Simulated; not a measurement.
System: antifluorite Rb₂S. Method: r²SCAN-D4 (plane waves, PAW).

Settings: plane-wave cutoff 560 eV, 8×8×8 k mesh, Fermi–Dirac smearing 0.01 eV, scalar-relativistic PAW data made under PBE.

Computed at the level's own relaxed cell.

Problem. Predict the equilibrium volume per atom, band gap, smallest direct gap on the k points sampled and lattice constant a.

Solution. 
* **equilibrium volume per atom**: 38.72 Å³/atom
* **band gap**: 2.38 eV
* **smallest direct gap on the k points sampled**: 2.76 eV
* **lattice constant a**: 7.745 Å

Spin–orbit coupling is not included.

The computed numbers hold no vibrational or temperature effects.

Cost on a shared machine: very roughly 70 core-seconds.
